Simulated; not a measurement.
Model: beta-cristobalite SiO2(111) with single silanols, 2x2 cell, lowest Si atoms H-capped and held; cell 10.3 x 10.3 Å at 60°; in-plane lattice constant set by hand; about 7 Å thick over its heavy atoms, 24 atoms held. Computed with PBE-D3(BJ) (plane waves to 420 eV, PAW). k mesh 1 x 1 x 1. Some slab states, those with an expected open shell, are spin-polarised and the others are not. A thicker slab, a larger cell or a denser mesh can move such energies by a tenth of an eV or more. All energies are electronic energies at 0 K, without vibrations. Relaxed states are local minima reached from one prepared geometry each.

One O a cell is brought to beta-cristobalite SiO2(111) with single silanols. Relaxed result near the molecule:

```
atom   x (Å)   y (Å)   z (Å)
-----  -----  ------  ------
O(50)  7.604   4.000   9.207
H(51)  6.912   3.381   9.523
O(54)  4.983  -0.059   9.278
H(55)  4.082   0.029   9.626
O(a0)  5.270   2.189  10.064
```

**Question.** What is the adsorption energy against the free O and the slab before, and how much of it is dispersion?

**Answer.** -0.35 eV (negative: bound); the D3 term gives -0.08 eV of it, the free O being spin-polarised. Hydrogen-bond contacts: O(a0)...H(51) 2.10 Å (weak).

The cristobalite slab is an idealised model of a hydroxylated silica surface, not a relaxed bulk phase.
